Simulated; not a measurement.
A zigzag MoS2 nanoribbon, N = 6, bare edges, relaxed period 3.152 Å, atoms relaxed at each strain.

| strain | energy (meV a period) | axial force (nN) |
|---|---|---|
| -0.015 | +43.9 | -3.20 |
| +0.015 | +43.0 | +2.81 |

Level of theory: PBE (plane waves to 420 eV, PAW). Mesh 1×1×20. Collinear spin, started with opposed moments, and moments remain. It repeats along c; a and b span vacuum. An idealised model, cut from the flat sheet. It keeps the symmetry and period of its start, so it need not be a minimum against all distortions. Values not marked SOC lack spin–orbit coupling. No Hubbard term is applied. Fermi–Dirac width 0.05 eV. The two edges differ, and the field of the images 11 Å away isn't corrected. Buckling under compression is shut out by symmetry and the short period. Energies are free energies at a Fermi–Dirac width of 0.05 eV, from the unstrained cell.

### Question
Work out the axial stiffness dF/dε in two ways.

### Answer
From the forces: (+2.81 − (-3.20))/0.030 = 200 nN. From the energies: (E₊ + E₋)/(ε² c) = 0.0869 eV/(0.015² × 3.152 Å) = 122.5 eV/Å = 196 nN. The two agree to within 3 %.
